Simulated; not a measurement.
The parent structure is AlNi in the CsCl type structure (space group Pm-3m, No. 221; a = 2.894 Å; relaxed with 0.1 eV smearing). Axes: x, y, z lie along the cube axes.

Structures relaxed with PBE, PAW, 420 eV (without spin-orbit coupling).

Base:

Simulated powder pattern, Cu Kα1, λ = 1.54056 Å (kinematic, ideal powder, no thermal factors, no anomalous dispersion; the 8 strongest lines at most, above 2 %, up to 2θ = 90°):

```tsv
2θ (°)	I/Imax (%)	hkl
30.88	24	(100)
44.23	100	(110)
54.91	5.7	(111)
64.34	15	(200)
73.06	6.4	(210)
81.40	30	(211)
```

One thing is altered: strain tensor (xx, yy, zz, yz, xz, xy) = (−0.85, +1.08, −1.55, +1.97, −0.09, −1.85) %; the atoms relax in the strained cell.

Question: Where do the lines fall after the change?

Answer: 
Simulated powder pattern, Cu Kα1, λ = 1.54056 Å (kinematic, ideal powder, no thermal factors, no anomalous dispersion; the 12 strongest lines at most, above 2 %, up to 2θ = 90°):

| 2θ (°) | d (Å) | I/Imax (%) | hkl |
|---|---|---|---|
| 30.57 | 2.922 | 46 | (010) |
| 31.17 | 2.867 | 44 | (100) |
| 31.39 | 2.847 | 43 | (001) |
| 43.35 | 2.085 | 100 | (1 -1 0) |
| 43.46 | 2.080 | 99 | (011) |
| 44.81 | 2.021 | 91 | (1 0 -1) |
| 44.84 | 2.020 | 90 | (101) |
| 45.08 | 2.010 | 89 | (110) |
| 45.31 | 2.000 | 88 | (0 1 -1) |
| 63.65 | 1.461 | 30 | (020) |
| 64.99 | 1.434 | 28 | (200) |
| 65.52 | 1.424 | 27 | (002) |

The indices refer to the base's conventional cell; one index is shown for lines that coincide. The space group is now P-1 (No. 2).

Relaxations can't break the symmetry they start with, and stability was not tested. No spin polarisation for AlNi.
